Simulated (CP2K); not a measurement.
Worked example: self-consistent single point of AuBr (I4_1/amd, 8 atoms in the cell) in CP2K.

Computed with CP2K 2026.2 with LDA (Pade form), GPW, DZVP-MOLOPT-SR-GTH basis, GTH-PADE potentials (GTH_POTENTIALS).

```xyz
8
Lattice="6.8346 0.0000 0.0000 -0.6858 6.8001 0.0000 -3.0744 -3.4001 5.0695" Properties=species:S:1:pos:R:3 pbc="T T T"
Au     3.2459     1.7000     3.8021
Au     1.7087     0.0000     1.2674
Au     5.1260     0.0000     1.2674
Au     3.5888    -1.7000     3.8021
Br     0.8705     4.7419     2.5347
Br     4.2878     4.7419     0.0000
Br     1.8611     2.0582     0.0000
Br    -1.5562     2.0582     2.5347
```

Reference input (self-consistent single point, DFT PBEsol, GPW, DZVP-MOLOPT-SR-GTH basis, GTH-PBE potentials (GTH_POTENTIALS)): CUTOFF = 500 Ry; REL_CUTOFF = 50 Ry; KPOINTS/SCHEME = MONKHORST-PACK 3 3 3; XC_FUNCTIONAL = PBE:PBESOL; Au/BASIS_SET = DZVP-MOLOPT-SR-GTH-q11; Au/POTENTIAL = GTH-PBE-q11; Br/BASIS_SET = DZVP-MOLOPT-SR-GTH-q7; Br/POTENTIAL = GTH-PBE-q7; METHOD = GPW; EPS_DEFAULT = 1e-11; NGRIDS = 5; SCF_GUESS = ATOMIC. This run's input differs from it in these lines:

```diff
@@ -39,6 +39,3 @@
     &XC
-      &XC_FUNCTIONAL
-        &PBE
-          PARAMETRIZATION PBESOL
-        &END PBE
+      &XC_FUNCTIONAL PADE
       &END XC_FUNCTIONAL
@@ -80,3 +77,3 @@
       BASIS_SET DZVP-MOLOPT-SR-GTH-q11
-      POTENTIAL GTH-PBE-q11
+      POTENTIAL GTH-PADE-q11
     &END KIND
@@ -84,3 +81,3 @@
       BASIS_SET DZVP-MOLOPT-SR-GTH-q7
-      POTENTIAL GTH-PBE-q7
+      POTENTIAL GTH-PADE-q7
     &END KIND
```

Output, abridged:

```
 SCF WAVEFUNCTION OPTIMIZATION

  Step     Update method      Time    Convergence         Total energy    Change
     1 NoMix/Diag. 0.30E+00      -     0.39397239      -187.1490044308 -1.87E+02
     2 Broy./Diag. 0.30E+00      -     0.07413849      -191.2937878178 -4.14E+00
     3 Broy./Diag. 0.30E+00      -     0.08148835      -188.7879737353  2.51E+00
     4 Broy./Diag. 0.30E+00      -     0.01363073      -187.1109713048  1.68E+00
     5 Broy./Diag. 0.30E+00      -     0.00754961      -186.9298568070  1.81E-01
     6 Broy./Diag. 0.30E+00      -     0.00205133      -187.0484909808 -1.19E-01
   [... 5 lines left out ...]
    12 Broy./Diag. 0.30E+00      -     0.00001047      -187.0232233564  7.87E-04
    13 Broy./Diag. 0.30E+00      -     0.00000218      -187.0230101071  2.13E-04
    14 Broy./Diag. 0.30E+00      -     0.00000187      -187.0230495414 -3.94E-05
    15 Broy./Diag. 0.30E+00      -     0.00000020      -187.0230367414  1.28E-05
  *** SCF run converged in    15 steps ***

  Overlap energy of the core charge distribution:               0.00000043883901
  Self energy of the core charge distribution:               -341.99451298308406
  Core Hamiltonian energy:                                     97.55929338071610
  Hartree energy:                                              88.25943555205814
  Exchange-correlation energy:                                -30.84725312989829

  Total energy:                                              -187.02303674136914

                     Mulliken Population Analysis

 #  Atom  Element  Kind  Atomic population                           Net charge
       1     Au       1         10.956884                              0.043116
       2     Au       1         10.956884                              0.043116
   [... lines left out ...]

 STRESS| Analytical stress tensor [bar]
 STRESS|                        x                   y                   z
 STRESS|      x       -8.16021404971E+03   5.70246453618E+01  -2.04680458913E-02
 STRESS|      y        5.70246453618E+01  -8.14880026422E+03  -5.34726567263E-02
 STRESS|      z       -2.04680458913E-02  -5.34726567263E-02  -8.21169236171E+03
 STRESS| 1/3 Trace                                            -8.17356889188E+03
```

The run converged in 15 iterations. Against the reference run the pressure goes from 1.63 to -0.82 GPa, the largest force goes from 0.657 to 0.308 eV/Å and the gap on the mesh goes from 1.800 to 1.784 eV.

The starting cell comes from a database of computed structures (which also holds hypothetical and non-ambient phases and stackings), without a prior relaxation at this level. Spin-orbit coupling is off. Values carry the incompleteness of an atom-centred basis.
